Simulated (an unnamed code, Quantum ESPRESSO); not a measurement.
An unnamed-code input for a self-consistent single point of SiGe (P6_3mc, 4 atoms in the cell) (DFT, PBEsol, plane waves, PAW files made with PBE):

Unnamed-code input:
```yaml
# SiGe
crystal:
  lattice:
    - [3.90445000, 0.00000000, 0.00000000]
    - [-1.95222500, 3.38135300, 0.00000000]
    - [0.00000000, 0.00000000, 6.45078000]
  atoms:
    - { symbol: Si, position_ang: [1.95222695, 1.12711654, 5.64191670] }
    - { symbol: Si, position_ang: [-0.00000195, 2.25423646, 2.41652670] }
    - { symbol: Ge, position_ang: [1.95222695, 1.12711654, 3.22790580] }
    - { symbol: Ge, position_ang: [-0.00000195, 2.25423646, 0.00251580] }
basis:
  ecutwfc: 30.9 Ry
kpoints:
  mp_grid: { grid: [10, 10, 5] }
hamiltonian:
  xc: pbesol
  pseudopotentials: { paw: { folder: ./paw }, kind: paw }
scf:
  occupations: { method: fermi_dirac, width: 0.0015 Ry }
output:
  forces: true
  eigenvalues: true
  stress: true
```

**Question.** Write the same calculation as an input for Quantum ESPRESSO.

**Answer.** This is the input that was run; spellings and numerical settings could be chosen otherwise.

```fortran
&control
 calculation = 'scf'
 prefix = 'pwscf'
 outdir = './work'
 pseudo_dir = './'
 tprnfor = .true.
 tstress = .true.
/
&system
 ibrav = 4
 celldm(1) = 7.37834129
 celldm(3) = 1.6521609684
 nat = 4
 ntyp = 2
 ecutwfc = 50
 ecutrho = 300
 occupations = 'smearing'
 smearing = 'fd'
 degauss = 0.00147
 input_dft = 'pbesol'
/
&electrons
 conv_thr = 1.0d-10
 mixing_beta = 0.3
/
ATOMIC_SPECIES
Si    28.0850  Si.pbe-n-kjpaw_psl.1.0.0.UPF
Ge    72.6300  Ge.pbe-n-kjpaw_psl.1.0.0.UPF
ATOMIC_POSITIONS crystal
Si    0.66666667    0.33333333    0.87461000
Si    0.33333333    0.66666667    0.37461000
Ge    0.66666667    0.33333333    0.50039000
Ge    0.33333333    0.66666667    0.00039000
K_POINTS automatic
10 10 5  0 0 0
```

Basis, cutoffs, solver keys and any potentials are the target program's own. This input uses DFT, PBEsol, plane waves, PSlibrary PAW (PBE) pseudopotentials. The width in Ry is rounded to four decimals. Both were run: pressure -0.28 GPa in the unnamed code and 0.37 in Quantum ESPRESSO; largest force 0.011 eV/Å in the unnamed code and 0.013 in Quantum ESPRESSO; gap on the mesh 0.355 eV in the unnamed code and 0.330 in Quantum ESPRESSO. The unnamed code's pressure is the one without its finite-basis correction.

On Quantum ESPRESSO: the starting cell comes from a database of computed structures (which also holds hypothetical and non-ambient phases and stackings), without a prior relaxation at this level.

On the unnamed code: the starting cell comes from a database of computed structures (which also holds hypothetical and non-ambient phases and stackings), without a prior relaxation at this level.
